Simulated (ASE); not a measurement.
CoSi2 (fluorite type), cell Co32Si64, with the crystal as the starting point [in the run: it stayed crystalline; mean temperature 300 K (target 300 K)]; MD at a mean temperature of 300 K and a mean pressure of 0.0 GPa, 3.0 ps sampled (in preparation the cell's shape was held).

Problem. Predict the coordination of Co (bonds up to Co-Si 3.26 Å); first peak of g(Co-Co); coordination of Si (bonds up to Co-Si 3.26, Si-Si 3.26 Å) from the machine-learned potential CHGNet 0.3.0 (ASE).

Solution. 
coordination of Co (bonds up to Co-Si 3.26 Å): 8.00 (8-fold 100 %)
first peak of g(Co-Co): 3.81 Å, height 8.9
coordination of Si (bonds up to Co-Si 3.26, Si-Si 3.26 Å): 10.00 (10-fold 100 %)
